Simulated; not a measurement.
Consider Mg in the hcp (Mg type) structure (space group P6_3/mmc, No. 194; a = 3.1952 Å, c = 5.1966 Å; relaxed with 0.1 eV smearing). Axes: x lies along a and z along c of the hexagonal cell.

Calculations: PBE (PAW; 420 eV plane waves; spin-orbit coupling left out).

Base values:

| Quantity | Value |
|---|---|
| Shortest interatomic distance | 3.187 Å |

It is then changed as follows: uniaxial strain ε_xx = +1.00 %, all other strain components held at zero; the atoms relax in the strained cell.

Q: What does the calculation give for the shortest interatomic distance, stress and energy relative to the base after the change?

A: The shortest interatomic distance increases by 0.004 Å, from 3.187 Å to 3.191 Å; the stress (xx, yy, zz, yz, xz, xy; compression positive) amounts to (-0.6, -0.2, -0.2, 0.0, 0.0, 0.0) GPa; the energy rises by 0.5 meV/atom.

Stability against distortions was not tested.
